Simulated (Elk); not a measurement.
A self-consistent single point of Co (P6_3/mmc, 2 atoms in the cell) with Elk.

Method: PBE, all-electron FP-LAPW, Elk's shipped species files, APW+lo basis with extra local orbitals (Elk).

The change in words: lattice scaled by 0.98. Reference geometry:
```
CELL_PARAMETERS angstrom
      2.45049     0.00000     0.00000
     -1.22525     2.12219     0.00000
      0.00000     0.00000     3.98616
ATOMIC_POSITIONS crystal
  Co 0.33333 0.66667 0.25000
  Co 0.66667 0.33333 0.75000
```
Moments meant for the start (each program seeds them in its own way; μB, in the order of the atoms Co Co): 3.0 3.0.

Reference input (self-consistent single point, DFT, PBE, all-electron FP-LAPW, Elk's shipped species files, APW+lo basis with extra local orbitals): xctype = 20; spinpol = true; rgkmax = 7.5; stype = 0; swidth = 0.00183747 Ha; ngridk = 12 12 7; reducebf = 0.5; tforce = true; gmaxvr = 18 1/bohr; lmaxapw = 10; lmaxo = 8; nxlo = 2. This run's input differs from it in these lines:

```diff
@@ -58,5 +58,5 @@
 avec
-    2.4504939678    0.0000000075    0.0000000000
-   -1.2252469904    2.1221900242    0.0000000000
-    0.0000000000    0.0000000000    3.9861560000
+    2.4014839129    0.0000000202    0.0000000000
+   -1.2007419740    2.0797460653    0.0000000000
+    0.0000000000    0.0000000000    3.9064330000
```

Log, with long lists cut:

```
│ Self-consistent loop started │
│ Loop number : 1 │
 total energy                :     -2786.88461142
 total moment                :    3.646487861
│ Loop number : 2 │
 total energy                :     -2787.22973262
 total moment                :    3.646006055
RMS change in Kohn-Sham potential (target) :    5.236737445     (  0.1000000000E-05)
Absolute change in total energy (target)   :   0.3451211989     (  0.1000000000E-03)
│ Loop number : 3 │
 total energy                :     -2779.94762198
 total moment                :    2.228846154
RMS change in Kohn-Sham potential (target) :    2.834795139     (  0.1000000000E-05)
   [... lines left out ...]
│ Loop number : 27 │
 total energy                :     -2786.96566202
 total moment                :  -0.9911453489E-04
RMS change in Kohn-Sham potential (target) :   0.5046111956E-06 (  0.1000000000E-05)
Absolute change in total energy (target)   :   0.1638178842E-03 (  0.1000000000E-03)
│ Loop number : 28 │
 total energy                :     -2786.96566297
 total moment                :  -0.5356809715E-04
RMS change in Kohn-Sham potential (target) :   0.3675477336E-06 (  0.1000000000E-05)
Absolute change in total energy (target)   :   0.4190744630E-04 (  0.1000000000E-03)
Convergence targets achieved

│ Loop number : 29 │

Energies :
 Fermi                       :     0.413107060289
 xc effective B-field        :    -0.137871682622E-10
 external B-field            :      0.00000000000
 total energy                :     -2786.96569776
 (external B-field energy excluded from total)

Density of states at Fermi energy :    141.3956759
 (states/Hartree/unit cell)

Estimated indirect band gap :   0.1081381300E-03
 from k-point     35 to k-point     33
Estimated direct band gap   :   0.1787947681E-02
 at k-point     35

Charges :
 core                        :    24.00000000
 valence                     :    30.00000000
 interstitial                :    2.301685118
 muffin-tins (core leakage)
  species :    1 (Co)
   atom    1                 :    25.84915744     (  0.1631420682E-02)
   [... lines left out ...]
 total moment                :  -0.3107848673E-04
   [... lines left out ...]
   total force               :    -0.00000000   -0.00000000    0.00000000
   total magnitude           :     0.00000000
  atom :    2
   Hellmann-Feynman          :    -0.00000000    0.00000000    0.00000000
   IBS                       :     0.00000000    0.00000000    0.00000000
   total force               :     0.00000000    0.00000000    0.00000000
   total magnitude           :     0.00000000
```

The run converged in 29 iterations. The count includes the last loop, which Elk runs after its targets are met. Against the reference run the total energy goes up by 210 meV/atom and the size of the net moment goes from 1.57 to 0.00 μB/atom.

The starting cell comes from a database of computed structures (which also holds hypothetical and non-ambient phases and stackings), without a prior relaxation at this level. Its lattice was rescaled by a random factor within 2.5 % of one. For this run, on top of that: lattice scaled by 0.98. The starting moments vanished: the run ended in a non-magnetic state, though hcp cobalt stays ferromagnetic under so small a compression. The loss of the moment is thus a failure of this self-consistent run to find the ground state, and the energy difference from the ferromagnetic reference run mixes it with the effect of the compression. Values depend on the basis (sphere radii, cutoffs, local orbitals), which need not be converged. The log's line on a gap gives a spacing of levels on this mesh, which the program prints for metals too.

Cost on one core of a shared machine: roughly 8 min.
